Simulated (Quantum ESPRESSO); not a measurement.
Output of a Quantum ESPRESSO run (abridged):

```
     file Rh.pz-spn-rrkjus_psl.1.0.0.UPF: wavefunction(s)  4S 5S renormalized
     G-vector sticks info
     --------------------
     sticks:   dense  smooth     PW     G-vecs:    dense   smooth      PW
     Sum        2183    1247    405                66083    28555    5243

     bravais-lattice index     =            7
     lattice parameter (alat)  =       8.0221  a.u.
     unit-cell volume          =     454.5438 (a.u.)^3
     number of atoms/cell      =            4
     number of atomic types    =            2
     number of electrons       =        29.00
     number of Kohn-Sham states=           19
     kinetic-energy cutoff     =      60.0000  Ry
     charge density cutoff     =     420.0000  Ry
     scf convergence threshold =      1.0E-09
     mixing beta               =       0.7000
     number of iterations used =            8  plain     mixing
     Exchange-correlation= LDA
                           (   1   1   0   0   0   0   0)

     crystal axes: (cart. coord. in units of alat)
               a(1) = (   0.500000  -0.500000   0.880459 )
               a(2) = (   0.500000   0.500000   0.880459 )
               a(3) = (  -0.500000  -0.500000   0.880459 )

     reciprocal axes: (cart. coord. in units 2 pi/alat)
               b(1) = (  1.000000 -1.000000  0.000000 )
               b(2) = (  0.000000  1.000000  0.567885 )
               b(3) = ( -1.000000  0.000000  0.567885 )

     ./Ge.pz-n-rrkjus_psl.1.0.0.UPF
     Pseudo is Ultrasoft + core correction, Zval =  4.0
     Using radial grid of 1207 points,  4 beta functions with:
     Q(r) pseudized with 0 coefficients

     ./Rh.pz-spn-rrkjus_psl.1.0.0.UPF
     Pseudo is Ultrasoft + core correction, Zval = 17.0
     Using radial grid of 1233 points,  6 beta functions with:
     Q(r) pseudized with 0 coefficients

     atomic species   valence    mass     pseudopotential
     Ge                4.00    72.63000     Ge( 1.00)
     Rh               17.00   102.90550     Rh( 1.00)

     16 Sym. Ops., with inversion, found

     point group D_4h(4/mmm)
     there are 10 classes
   Cartesian axes

     site n.     atom                  positions (alat units)
         1        Ge     tau(   1) = (  -0.5000000   0.0000000   0.4402296  )
         2        Ge     tau(   2) = (   0.0000000   0.5000000   0.4402296  )
         3        Ge     tau(   3) = (   0.0000000   0.0000000   0.8804592  )
         4        Rh     tau(   4) = (   0.0000000   0.0000000   0.0000000  )

   Crystallographic axes

     site n.     atom                  positions (cryst. coord.)
         1        Ge     tau(   1) = ( -0.5000000  0.2500000  0.7500000  )
         2        Ge     tau(   2) = ( -0.5000000  0.7500000  0.2500000  )
         3        Ge     tau(   3) = (  0.0000000  0.5000000  0.5000000  )
         4        Rh     tau(   4) = (  0.0000000  0.0000000  0.0000000  )

     number of k points=    59  Gaussian smearing, width (Ry)=  0.0037
                       cart. coord. in units 2pi/alat
        k(    1) = (   0.0000000   0.0000000   0.0000000), wk =   0.0039062
        k(    2) = (  -0.1250000   0.0000000   0.0709857), wk =   0.0312500
        k(    3) = (  -0.2500000   0.0000000   0.1419714), wk =   0.0312500
   [... 56 lines left out ...]

     Dense  grid:    66083 G-vectors     FFT dimensions: (  60,  60,  60)

     Smooth grid:    28555 G-vectors     FFT dimensions: (  45,  45,  45)

     Initial potential from superposition of free atoms

     starting charge      28.9978, renormalised to      29.0000

     Self-consistent Calculation

     iteration #  1     ecut=    60.00 Ry     beta= 0.70
     Davidson diagonalization with overlap

---- Real-time Memory Report at c_bands before calling an iterative solver
           258 MiB given to the printing process from OS
           106 MiB allocation reported by mallinfo(arena+hblkhd)
------------------
     ethr =  1.00E-02,  avg # of iterations =  2.5

     total energy              =    -261.58218877 Ry
     estimated scf accuracy    <       0.88227314 Ry

     iteration #  2     ecut=    60.00 Ry     beta= 0.70
     Davidson diagonalization with overlap

---- Real-time Memory Report at c_bands before calling an iterative solver
           331 MiB given to the printing process from OS
           128 MiB allocation reported by mallinfo(arena+hblkhd)
------------------
     ethr =  3.04E-03,  avg # of iterations =  4.8

     total energy              =    -260.41114054 Ry
     estimated scf accuracy    <      16.86075811 Ry

     iteration #  3     ecut=    60.00 Ry     beta= 0.70
     Davidson diagonalization with overlap

---- Real-time Memory Report at c_bands before calling an iterative solver
           332 MiB given to the printing process from OS
           128 MiB allocation reported by mallinfo(arena+hblkhd)
------------------
     ethr =  3.04E-03,  avg # of iterations =  3.9

     total energy              =    -262.19866365 Ry
     estimated scf accuracy    <       0.03135540 Ry

   [... 9 blocks of this kind left out ...]

     iteration # 13     ecut=    60.00 Ry     beta= 0.70
     Davidson diagonalization with overlap

---- Real-time Memory Report at c_bands before calling an iterative solver
           338 MiB given to the printing process from OS
           135 MiB allocation reported by mallinfo(arena+hblkhd)
------------------
     ethr =  9.53E-11,  avg # of iterations =  1.8

     total energy              =    -262.19537875 Ry
     estimated scf accuracy    <          1.6E-09 Ry

     iteration # 14     ecut=    60.00 Ry     beta= 0.70
     Davidson diagonalization with overlap

---- Real-time Memory Report at c_bands before calling an iterative solver
           338 MiB given to the printing process from OS
           135 MiB allocation reported by mallinfo(arena+hblkhd)
------------------
     ethr =  5.47E-12,  avg # of iterations =  2.0

     End of self-consistent calculation

          k = 0.0000 0.0000 0.0000 (  3545 PWs)   bands (ev):

   -66.9472 -34.9774 -34.8895 -34.8895  -2.1604   5.8245   6.1710   6.8288
     6.8288   7.1730   8.1537   8.9179   9.6595  10.1308  10.1308  12.1757
    12.1757  12.4799  13.9881

     occupation numbers
     1.0000   1.0000   1.0000   1.0000   1.0000   1.0000   1.0000   1.0000
     1.0000   1.0000   1.0000   1.0000   1.0000   1.0000   1.0000   0.0000
     0.0000   0.0000   0.0000

          k =-0.1250 0.0000 0.0710 (  3544 PWs)   bands (ev):

   -66.9472 -34.9775 -34.8899 -34.8895  -1.9920   4.8408   5.7843   6.9046
     7.0081   7.7021   8.5505   8.6800   9.0611  10.5850  10.6004  11.4162
    12.1918  13.4992  13.7212

     occupation numbers
     1.0000   1.0000   1.0000   1.0000   1.0000   1.0000   1.0000   1.0000
     1.0000   1.0000   1.0000   1.0000   1.0000   1.0000   1.0000   0.0000
     0.0000   0.0000   0.0000

   [... 57 blocks of this kind left out ...]

     the Fermi energy is    10.8678 ev

!    total energy              =    -262.19537875 Ry
     estimated scf accuracy    <          2.7E-10 Ry
     smearing contrib. (-TS)   =      -0.00018459 Ry
     internal energy E=F+TS    =    -262.19519416 Ry

     The total energy is F=E-TS. E is the sum of the following terms:
     one-electron contribution =    -124.66201104 Ry
     hartree contribution      =      75.40493192 Ry
     xc contribution           =     -49.41012717 Ry
     ewald contribution        =    -163.52798787 Ry

     convergence has been achieved in  14 iterations

     Forces acting on atoms (cartesian axes, Ry/au):

     atom    1 type  1   force =    -0.00000000    0.00000000   -0.00000000
   [... zero for the other atoms too ...]

     Total force =     0.000000     Total SCF correction =     0.000000

          total   stress  (Ry/bohr**3)                   (kbar)     P=      -84.06
  -0.00051439   0.00000000   0.00000000          -75.67        0.00        0.00
   0.00000000  -0.00051439  -0.00000000            0.00      -75.67       -0.00
   0.00000000  -0.00000000  -0.00068544            0.00       -0.00     -100.83

   JOB DONE.
```

Question: Write an input that gives this output.

Answer: Other spellings and defaults could give the same log, and not every line can be read from it. The input that was run (DFT, LDA (PZ), plane waves, PSlibrary ultrasoft (LDA) pseudopotentials):

```fortran
&control
  calculation = 'scf'
  prefix = 'pwscf'
  outdir = './tmp'
  pseudo_dir = './'
  verbosity = 'high'
  tprnfor = .true.
  tstress = .true.
/
&system
  ibrav = 7
  celldm(1) = 8.0221141662
  celldm(3) = 1.760918419267
  nat = 4
  ntyp = 2
  ecutwfc = 60
  ecutrho = 420
  occupations = 'smearing'
  smearing = 'gauss'
  degauss = 0.0036749
/
&electrons
  conv_thr = 1.0d-9
/
ATOMIC_SPECIES
Ge    72.6300  Ge.pz-n-rrkjus_psl.1.0.0.UPF
Rh   102.9055  Rh.pz-spn-rrkjus_psl.1.0.0.UPF
ATOMIC_POSITIONS crystal
Ge   -0.5000000000    0.2500000000    0.7500000000
Ge   -0.5000000000    0.7500000000    0.2500000000
Ge    0.0000000000    0.5000000000    0.5000000000
Rh    0.0000000000    0.0000000000    0.0000000000
K_POINTS automatic
8 8 8  0 0 0
```

The starting cell comes from a database of computed structures (which also holds hypothetical and non-ambient phases and stackings), without a prior relaxation at this level. Spin polarisation is off. With a pressure of about -8 GPa the cell is away from its equilibrium volume at this level.
